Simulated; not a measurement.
Output of an unnamed-code run (abridged):

```
WARN dft: RAYON_NUM_THREADS=1 ignored (pool sized by the plan → 1); use --threads N
basis.fft_grid_basis auto: the FFT boxes are laid along the combinations [[1, 0, -1], [0, 1, -1], [0, 0, 1]] of the cell's own vectors, 3.200, 3.200 and 6.771 …
Pseudopotentials: kind: paw
Pseudopotential: Mo, paw, valence charge 14
Pseudopotential: S, paw, valence charge 6
Crystal: 3 atoms, lattice volume = 57.779 Å³
Basis set: ecut = 420 eV, 1167 PW (Γ), FFT grids on a1−a3, a2−a3, a3, exchange–correlation on 48×48×96 points (8 copies of the dense FFT grid, shifted against one another)
Bands: 17, of which v1, the nominal top of the filled ones, is band 13 counted from 1 (12 counted from 0)
Symmetry: 6 space group operations
Space group: R3m (ITA 160), of the structure as read, at distance tolerance 3.9e-5 Å
k-points: 85 of 729 (time reversal used)
Initial density: superposition of atomic densities (chi_scale 0.1, normalization cell, long waves kept (reshape's long-wave potential 0.09 eV rms))
Initial wavefunctions: pseudopotential atomic-orbital guess
Eigensolver: davidson
Functional: x = pbe(κ = 0.804, μ = 0.2195149727645171), c = pbe(β = 0.06672455060314922)
SCF iter   1: F=—  HF=-6763.572901 eV  |F-HF|=—  |Δ(HF+E_count)|=         —  Δρ=5.96e-2  dr2=2.60e0  ethr=3.10e-3  ⟨swp⟩=6.6  Hψ=8862  notcnv=0
all-band conjugate gradients solve this SCF's bands
preconditioner: auto → none
SCF iter   2: F=—  HF=-6763.086706 eV  |F-HF|=—  |Δ(HF+E_count)|=   4.86e-1  Δρ=4.17e-2  dr2=2.01e0  ethr=3.10e-3  ⟨swp⟩=3.0  Hψ=3911  notcnv=0
SCF iter   3: F=—  HF=-6763.033439 eV  |F-HF|=—  |Δ(HF+E_count)|=   5.33e-2  Δρ=3.24e-2  dr2=1.62e0  ethr=3.10e-3  ⟨swp⟩=4.0  Hψ=3749  notcnv=0
SCF iter   4: F=—  HF=-6762.838491 eV  |F-HF|=—  |Δ(HF+E_count)|=   1.95e-1  Δρ=1.56e-2  dr2=2.65e-1  ethr=3.10e-3  ⟨swp⟩=2.0  Hψ=2412  notcnv=0
SCF iter   5: F=—  HF=-6762.814701 eV  |F-HF|=—  |Δ(HF+E_count)|=   2.38e-2  Δρ=5.72e-3  dr2=6.78e-2  ethr=1.02e-3  ⟨swp⟩=2.2  Hψ=1973  notcnv=0
SCF iter   6: F=—  HF=-6762.803649 eV  |F-HF|=—  |Δ(HF+E_count)|=   1.11e-2  Δρ=1.10e-3  dr2=1.37e-3  ethr=2.61e-4  ⟨swp⟩=2.1  Hψ=2188  notcnv=0
SCF iter   7: F=—  HF=-6762.803285 eV  |F-HF|=—  |Δ(HF+E_count)|=   3.64e-4  Δρ=2.39e-4  dr2=4.36e-5  ethr=5.27e-6  ⟨swp⟩=2.2  Hψ=2627  notcnv=0
SCF iter   8: F=—  HF=-6762.803289 eV  |F-HF|=—  |Δ(HF+E_count)|=   3.58e-6  Δρ=5.77e-5  dr2=1.17e-6  ethr=1.68e-7  ⟨swp⟩=2.5  Hψ=2496  notcnv=0
SCF iter   9: F=—  HF=-6762.803289 eV  |F-HF|=—  |Δ(HF+E_count)|=   1.58e-7  Δρ=1.54e-5  dr2=1.01e-7  ethr=4.50e-9  ⟨swp⟩=2.7  Hψ=2834  notcnv=0
SCF iter  10: F=-6762.803289 eV  HF=-6762.803289 eV  |F-HF|=7.86e-9  |Δ(HF+E_count)|=   7.97e-9  Δρ=3.19e-6  dr2=9.95e-9  ethr=3.85e-10  ⟨swp⟩=6.6  Hψ=7015  notcnv=0
SCF 1 converged in 10 iterations: F = -6762.803289 eV  dr2 = 9.95e-9
SCF converged after 10 iterations
Free energy (F): -6762.803289 eV
Harris-Foulkes:  -6762.803289 eV  (|F-HF|=7.86e-9)
Internal energy: -6762.803289 eV  (E = F + TS)
E sigma→0 (E₀):  -6762.803289 eV
Fermi energy:    10.113848 eV
--- Per-component energies (eV) ---
  E_band       = -185.988654
  E_kinetic    = 632.667500
  E_local      = -2212.657298  (includes V_loc(G=0)·N_el)
  E_nonlocal   = 216.785698
  E_hartree    = 870.252834
  E_xc         = -353.843918
  E_vxc        = -384.910445  (∫ρ·V_xc dr)
  E_paw        = -4428.503377  (= ΣΔE_a)
  E_vpaw       = -178.378632  (= ΣTr[D̂ρ^β])
  E_aug_tail   = 0.000046  (compensation charges beyond the density's cutoff)
  E_ewald      = -1487.504775
  E_smearing   = -0.000000  (= −TS)
  E_closure    = 0.000000  (closes the sum)
  Σ components = -6762.803289   (vs F -6762.803289, Δ=0.00e0)
--- Forces (eV/Å), atoms counted from 1 ---
  atom   1  Mo    -0.00000000     0.00000000    -1.44731636
  atom   2  S      0.00000000    -0.00000000     0.68411391
  atom   3  S     -0.00000000    -0.00000000     0.76318560
  max |Σ_I F_I| component: 1.69e-5 eV/Å
--- Stress (GPa, compression-positive) ---
       -0.878050       0.000000       0.000000
        0.000000      -0.878050      -0.000000
        0.000000      -0.000000       0.330774
  P = ⅓ Tr σ = -0.4751 GPa (-4.751 kbar)
  The stress holds the Pulay correction. Without it, at fixed plane waves, as pw.x and ABINIT print it: P = -0.5014 GPa
--- Band table (eV; the first three rows and the last of 85) ---
  k-point 0: bands = ["-51.8294", "-25.9520", "-25.7637", "-25.7637", "-5.0452", "-3.5694", "3.1795", "6.3925", "6.3925", "7.5515", "7.5515", "8.1081", "8.8431", "11.6915", "11.6915", "12.1209", "12.1209"]
  k-point 1: bands = ["-51.8254", "-25.9439", "-25.8057", "-25.7733", "-4.8676", "-3.5055", "3.3864", "6.0114", "6.5575", "6.9018", "7.3009", "8.3374", "8.8617", "11.4061", "11.7768", "11.7878", "12.1411"]
  k-point 2: bands = ["-51.8151", "-25.9237", "-25.9104", "-25.7975", "-4.3855", "-3.3316", "3.8247", "5.2912", "5.9583", "6.6179", "7.1736", "8.1046", "8.5200", "10.9525", "11.4810", "12.0678", "12.6241"]
  k-point 84: bands = ["-51.8254", "-25.9439", "-25.8057", "-25.7733", "-4.7452", "-3.7054", "3.9945", "5.9656", "6.2713", "6.5491", "7.3167", "7.7167", "9.3392", "11.4780", "11.7196", "11.8969", "12.1827"]
```

The structure:

```xyz
3
Lattice="1.6001 0.9238 6.5145 -1.6001 0.9238 6.5145 0.0000 -1.8476 6.5145" Properties=species:S:1:pos:R:3 pbc="T T T"
Mo     0.0000     0.0000    19.5892
S      0.0000     0.0000     8.0702
S      0.0000     0.0000     4.9504
```

### Question
What input produced this log?

### Answer
Other spellings and defaults could give the same log, and not every line can be read from it. The input that was run (DFT, PBE, plane waves, PAW files):

Unnamed-code input:
```yaml
# MoS2
crystal:
  lattice:
    - [1.600111, 0.923824, 6.514510]
    - [-1.600111, 0.923824, 6.514510]
    - [0.000000, -1.847648, 6.514510]
  atoms:
    - { symbol: Mo, position: [1.002338, 1.002338, 1.002338] }
    - { symbol: S, position: [0.412937, 0.412937, 0.412937] }
    - { symbol: S, position: [0.253303, 0.253303, 0.253303] }
basis:
  ecutwfc: 420.0
kpoints:
  mp_grid: { grid: [9, 9, 9] }
hamiltonian:
  xc: pbe
  pseudopotentials: { paw: { folder: ./paw }, kind: paw }
scf:
  occupations: { method: fermi_dirac, width: 0.01 }
output:
  forces: true
  eigenvalues: true
  stress: true
```

The starting cell comes from a database of computed structures (which also holds hypothetical and non-ambient phases and stackings), without a prior relaxation at this level. Its lattice was rescaled by up to half a per cent. One atom was moved a little off its site on purpose. Forces in this geometry exceed 1 eV/Å. The unnamed code's pressure includes its estimate of the finite-basis (Pulay) stress.

The unnamed code is a quantum-chemistry and plane-wave program.
